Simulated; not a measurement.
## Evanescent states of VBiO₄ (I4_1/a, 12 atoms a cell, 12.7 Å³ an atom) along the normal of (001)

Method: r2SCAN (plane waves, PAW).

No gap correction and no spin-orbit coupling; mid-gap values are interpolated between computed energies.

Energies count from the valence-band top; κ is the least over a 6×6 mesh across the current.

```
E (eV)  κ (1/Å)  where
------  -------  -----
0.06      0.149  off Γ
0.18      0.248  off Γ
0.30      0.311  off Γ
0.42      0.339  off Γ
0.54      0.357  off Γ
0.66      0.371  off Γ
0.78      0.384  off Γ
0.90      0.389      Γ
1.02      0.390      Γ
1.14      0.389      Γ
1.26      0.387      Γ
1.38      0.384      Γ
1.50      0.380      Γ
1.62      0.375      Γ
1.74      0.368      Γ
1.86      0.359      Γ
1.98      0.348      Γ
2.10      0.334      Γ
2.22      0.317      Γ
```

Question: How thick must the barrier be to attenuate the transmission by 10^4 when the electrodes' Fermi level lies at 0.66 eV, and what attenuation does that film give at 2.22 eV?

Answer: d = 4 ln 10 / (2 × 0.371) = 12.4 Å. At 2.22 eV it gives 4 × 0.317/0.371 = 3.4 decades.
